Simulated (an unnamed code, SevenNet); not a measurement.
For MoS₂ (R3m, No. 160; start mp-1434; the layered 3R polytype, a known phase), the machine-learned potential SevenNet-l3i5 (trained on PBE and PBE+U data) gives:

```
Item                   Result
-------------------  --------
lattice constant a    3.189 Å
lattice parameter c  22.706 Å
```

Q: What does r²SCAN+rVV10 (unnamed code, plane waves, PAW) give for the same quantities?

A: 
- lattice constant a: 3.175 Å (shrinks by 0.4 %)
- lattice parameter c: 18.588 Å (decreases by 18 %)

Changes are worked out from the printed values.

Unless a cell is named, each level is at its own relaxed cell (SevenNet-l3i5 22.22, r²SCAN+rVV10 18.03 Å³/atom).

Caveats: the relaxation could not lower the start's symmetry, so the cell can be a saddle point above a distorted one (SevenNet-l3i5, r²SCAN+rVV10). The unnamed code's density-functional and Hartree–Fock values are scalar-relativistic unless marked +SOC, with PAW data made under PBE.

A start named mp-… is a Materials Project structure.
